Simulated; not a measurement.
The reference is Ge in the diamond structure (space group Fd-3m, No. 227; a = 5.700 Å). Axes: x, y, z lie along the cube axes.

Computed with Kohn–Sham DFT with the PBE-D3(BJ) functional, run with PAW and 420 eV plane waves, without spin-orbit coupling.

One change was made to it. Results:

```tsv
quantity	base	after
shortest interatomic distance	2.468 Å	2.452 Å
energy relative to the base (free energy F)	0 meV/atom	+10 meV/atom
band gap	zero	zero
space group	Fd-3m (No. 227)	Imma (No. 74)
pressure	0.0 GPa	0.1 GPa
```

Q: Which change produced these results?
A. tensor shear ε_yz = −1.12 %
B. tensor shear ε_yz = −2.55 %
C. isotropic strain −0.89 %
D. biaxial strain +2.41 %, plane normal [110]

A: B, tensor shear ε_yz = −2.55 %. For comparison, the energy relative to the base in the other runs: biaxial strain +2.41 %, plane normal [110] gives +11 meV/atom; isotropic strain −0.89 % gives +3.3 meV/atom; tensor shear ε_yz = −1.12 % gives +2.0 meV/atom.

A biaxial case was relaxed in a doubled cell and then solved in the primitive one. The k-mesh was 10 × 10 × 10, Γ-centred. Relaxations can't break the symmetry they start with, and stability was not tested. The base started in C2/m and relaxed to Fd-3m at this level. The zero gap of the base is the functional's error: germanium is a semiconductor.
